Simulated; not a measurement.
SnSe (Cmcm, No. 63, 4 atoms in the cell; start COD 9008296; cell measured at 825 K), treated with PBEsol (plane waves, PAW).

Settings: plane-wave cutoff 520 eV, 8×8×8 k mesh, Fermi–Dirac smearing 0.01 eV, scalar-relativistic PAW data made under PBE.

Cell (relaxed at this level):

```
SnSe
1.0
    2.10723    -5.76329     0.00000
    2.10723     5.76329     0.00000
    0.00000     0.00000     4.20081
Sn Se
2 2
Cartesian
  2.10723  -4.34807   1.05020
  2.10723   4.34807   3.15061
  2.10723  -1.62822   1.05020
  2.10723   1.62822   3.15061
```

Task: Estimate the band gap, smallest direct gap on the k points sampled and direct gap at Γ that the calculation returns.

Result: 
* **band gap**: 0.02 eV (under three smearing widths, so not firm)
* **smallest direct gap on the k points sampled**: 0.14 eV
* **direct gap at Γ**: 4.02 eV

Spin–orbit coupling is not included; it can close the smallest gap of 0.02 eV.

The program is a quantum-chemistry and plane-wave code.
